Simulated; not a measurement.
Results of PBE-D4 (PAW) for Al4C3 (R-3m, No. 166).

Total energies, extrapolated to zero smearing (they compare only within this program, potentials and cutoff):

```csv
system,energy (eV/atom)
"Al4C3 (R-3m, No. 166), relaxed",-415.0799
fcc Al,-537.8526
graphite,-251.1071
```

Question: Work out the formation enthalpy per atom.

Answer: ΔH_f ≈ ΔE = -415.0799 − [4 × (-537.8526) + 3 × (-251.1071)]/7 = -0.118 eV/atom (0 K, no vibrations). The reference value is -0.319 eV/atom (measured, 298 K, copied from a table, unchecked, not corrected to a static lattice; as tabulated in Wang et al. (2021), doi:10.1038/s41598-021-94550-5), a difference of +0.201 eV/atom.

The PAW data were made under PBE.
